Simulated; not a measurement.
The reference is CaZrF$_{6}$ (space group Fm-3m, No. 225; a = 8.5108 Å; a cell from a computed database, its experimental status unchecked).

It is then changed as follows: cell and atoms relaxed at a pressure of 5 GPa.

Levels (PAW): PBEsol (420 eV, no SOC); HSE06 (420 eV, scalar-relativistic without spin-orbit coupling).

The geometry is relaxed with PBEsol.

| Quantity | Value |
|---|---|
| PBEsol lowest conduction level above the VBM at special points | Γ 7.22 eV; X 7.25 eV; U 7.38 eV |

With HSE06 at the same geometry, the lowest conduction level above the VBM at special points becomes Γ 9.54 eV; X 9.58 eV; U 9.70 eV (PBEsol: Γ 7.22 eV; X 7.25 eV; U 7.38 eV).

Single points use the geometry relaxed with PBEsol. The levels and masses belong to the bands next to the band gap. Load acts through the strain it causes; cell and atoms are relaxed under it. Stability against distortions was not tested. Competing high-pressure phases were not computed.
